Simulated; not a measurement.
**YN under a change: tensor shear ε_xy = +0.57 %**

The reference is YN in the rock salt structure (space group Fm-3m, No. 225; a = 4.8562 Å). Axes: x, y, z lie along the cube axes.

It is then changed as follows: a pure shear with ε_xy = ε_yx = 0.0057, atoms relaxed at fixed cell.

All numbers come from Kohn–Sham DFT with the PBEsol functional, run with PAW and 420 eV plane waves, without spin-orbit coupling. k-mesh 12×12×12 (Γ-centred); smearing 0.05 eV (Fermi–Dirac).

```tsv
quantity	base	changed	shift
space group	Fm-3m (No. 225)	Immm (No. 71)	–
shortest interatomic distance	2.428 Å	2.428 Å	0.000 Å
energy relative to the base (free energy F)	0 meV/atom	+0.7 meV/atom	+0.7 meV/atom
pressure (mean of the normal stresses, compression positive)	0.00 GPa	0.00 GPa	0.00 GPa
band gap	0.08 eV	0.05 eV	-0.03 eV
gap character	–	indirect, Γ → X	–
valence-band top at Γ (three highest levels, from the VBM)	0.00, 0.00, 0.00 eV	0.00, -0.03, -0.05 eV	–
valley order (the lowest conduction-band minima on the path, energy above the VBM, named in the base's zone)	X along ⟨100⟩ 0.08 eV	X along [001] 0.05 eV; X along [100] 0.05 eV	–
stress (xx, yy, zz, yz, xz, xy; compression positive)	–	(0.01, 0.01, -0.01, 0.00, 0.00, -1.44) GPa	–
```

Final structure:

```yaml
crystal:
  lattice:
    - [0.01384, 2.42808, 2.42808]
    - [2.42808, 0.01384, 2.42808]
    - [2.44192, 2.44192, 0.00000]
  atoms:
    - { symbol: Y, position: [0.00000, 0.00000, 0.00000] }
    - { symbol: N, position: [0.50000, 0.50000, 0.50000] }
```

The cells carry an imposed strain or load. No phonon test of stability was made. The zero or small gap of YN can change with the level of theory. k-point labels follow each cell's own Brillouin zone.
